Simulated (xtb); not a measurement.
xtb 6.7.1, GFN2-xTB: Mo(NtBu)2(OH)(OMe) (C[O][Mo]([OH])(=[N]C(C)(C)C)=[N]C(C)(C)C), 36 atoms. The geometry is a generated start, not checked to be a minimum at this level.

```
Quantity                                                                                                        Value
------------------------  -------------------------------------------------------------------------------------------
method                                                                                                       GFN2-xTB
--acc                                                                                                     1 (default)
--etemp (K)                                                                                             300 (default)
detailed input (--input)  none: ANC optimiser, Lindh (1995) Hessian, microcycle=20, maxdispl=1.0, hlow=0.01 (default)
basis functions                                                                                                    84
valence electrons                                                                                                  86
```

Charge 0 and multiplicity 1 are set for this test and not shown to be the ground state.

The structure is relaxed from this start with --opt LEVEL for the levels crude, sloppy, loose, lax, normal, tight, vtight, extreme, once each. Up to the end of the extreme run atoms move by at most 0.98 Å along an axis.

Q: What is the loosest level that ends within 5 meV of the extreme run, and how many cycles does it take?

A: tight: 71 cycles against 107, ending 0.16 meV above.

| level | cycles | energy above the extreme run (meV) | gradient norm (eV/Å) |
|---|---|---|---|
| crude | 1 | 18 | 0.11 |
| sloppy | 1 | 18 | 0.11 |
| loose | 1 | 18 | 0.11 |
| lax | 1 | 18 | 0.11 |
| normal | 18 | 12 | 0.025 |
| tight | 71 | 0.16 | 0.0078 |
| vtight | 88 | 0.031 | 0.0036 |
| extreme | 107 | — | 0.0016 |
